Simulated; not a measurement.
Input and output of a self-consistent single point for InSb (R3m, 2 atoms in the cell) (unnamed code).

Method: LDA (PW92), default PAW files made with PBE (plane waves; the unnamed code).

The change in words: lattice scaled by 0.98; basis.ecutwfc: 30.9 Ry → 16.9 Ry. Reference geometry:
```
InSb
1.0
    0.00000     3.23028     3.23028
    3.23028     0.00000     3.23028
    3.23028     3.23028     0.00000
In Sb
1 1
Direct
  0.00447   0.00447   0.00447
  0.25000   0.25000   0.25000
```

Reference input (self-consistent single point, DFT, LDA (PW92), plane waves, default PAW files made with PBE): basis.ecutwfc = 30.9 Ry; kpoints.mp_grid.grid = 7 7 7; hamiltonian.xc = lda; hamiltonian.pseudopotentials = {kind: paw} (the program's default PAW files); scf.occupations.method = fermi_dirac; scf.occupations.width = 0.0007 Ry. This run's input differs from it in these lines:

Unnamed-code input:
```diff
@@ -2,5 +2,5 @@
   lattice:
-    - [0.000000, 3.230280, 3.230280]
-    - [3.230280, 0.000000, 3.230280]
-    - [3.230280, 3.230280, 0.000000]
+    - [0.000000, 3.165674, 3.165674]
+    - [3.165674, 0.000000, 3.165674]
+    - [3.165674, 3.165674, 0.000000]
   atoms:
@@ -9,3 +9,3 @@
 basis:
-  ecutwfc: 30.9 Ry
+  ecutwfc: 16.9 Ry
 kpoints:
```

Output, abridged:

```
SCF iter   1: F=—  HF=-11788.270570 eV  |F-HF|=—  |Δ(HF+E_count)|=         —  Δρ=3.86e-2  dr2=4.05e-1  ethr=1.77e-3  ⟨swp⟩=6.1  Hψ=3941  notcnv=0
all-band conjugate gradients solve this SCF's bands
preconditioner: auto → Kerker (q_TF=auto, 2.381 Å⁻¹)
SCF iter   2: F=—  HF=-11788.035467 eV  |F-HF|=—  |Δ(HF+E_count)|=   2.35e-1  Δρ=1.56e-2  dr2=5.83e-2  ethr=1.45e-3  ⟨swp⟩=2.9  Hψ=1916  notcnv=0
SCF iter   3: F=—  HF=-11788.004338 eV  |F-HF|=—  |Δ(HF+E_count)|=   3.11e-2  Δρ=2.48e-3  dr2=2.15e-3  ethr=2.08e-4  ⟨swp⟩=2.0  Hψ=1584  notcnv=0
SCF iter   4: F=—  HF=-11788.004121 eV  |F-HF|=—  |Δ(HF+E_count)|=   2.17e-4  Δρ=2.98e-4  dr2=9.65e-5  ethr=7.69e-6  ⟨swp⟩=2.0  Hψ=1144  notcnv=0
SCF iter   5: F=—  HF=-11788.004136 eV  |F-HF|=—  |Δ(HF+E_count)|=   1.44e-5  Δρ=1.06e-4  dr2=1.70e-5  ethr=3.45e-7  ⟨swp⟩=2.5  Hψ=1182  notcnv=0
SCF iter   6: F=—  HF=-11788.004140 eV  |F-HF|=—  |Δ(HF+E_count)|=   4.00e-6  Δρ=3.87e-5  dr2=2.04e-6  ethr=6.07e-8  ⟨swp⟩=2.0  Hψ=883  notcnv=0
SCF iter   7: F=-11788.004140 eV  HF=-11788.004140 eV  |F-HF|=6.30e-8  |Δ(HF+E_count)|=   1.10e-7  Δρ=1.05e-5  dr2=9.48e-8  ethr=3.57e-10  ⟨swp⟩=3.0  Hψ=3192  notcnv=0
SCF 1 converged in 7 iterations: F = -11788.004140 eV  dr2 = 9.48e-8
Free energy (F): -11788.004140 eV
Internal energy: -11788.004063 eV  (E = F + TS)
E sigma→0 (E₀):  -11788.004101 eV
Entropy (-TS):   -0.000077 eV (-0.038 meV/atom)
Fermi energy:    8.060296 eV
--- Forces (eV/Å), atoms counted from 1 ---
  atom   1  In    -0.20831293    -0.20831293    -0.20831293
  atom   2  Sb     0.20831506     0.20831506     0.20831506
--- Stress (GPa, compression-positive) ---
        1.985962       0.680928       0.680928
        0.680928       1.985962       0.680928
        0.680928       0.680928       1.985962
  P = ⅓ Tr σ = 1.9860 GPa (19.860 kbar)
  The stress holds the Pulay correction. Without it, at fixed plane waves, as pw.x and ABINIT print it: P = -83.3247 GPa
```

The run converged in 7 iterations. Against the reference run the free energy rises by 2.57 eV/atom (nearly all of it basis-set error from the low cutoff, not the cost of compression), the pressure goes from -0.16 to 1.99 GPa and the largest force hardly changes (0.365 to 0.361 eV/Å).

The starting cell has typed, rounded lattice constants, without a prior relaxation at this level. Its lattice was rescaled by up to half a per cent. One atom was moved a little off its site on purpose. For this run, on top of that: lattice scaled by 0.98. The unnamed code's pressure includes its estimate of the finite-basis (Pulay) stress. Without the estimate this run gives -83.32 GPa. The correction is thus far larger than the pressure left over, so 1.99 GPa is only rough and its rise does not measure the compression alone. The cutoff lies below the one recommended for these files. The run gives no clean gap (levels at the Fermi energy touch, overlap or are partly filled at this smearing), which alone does not show that the compound is a metal.
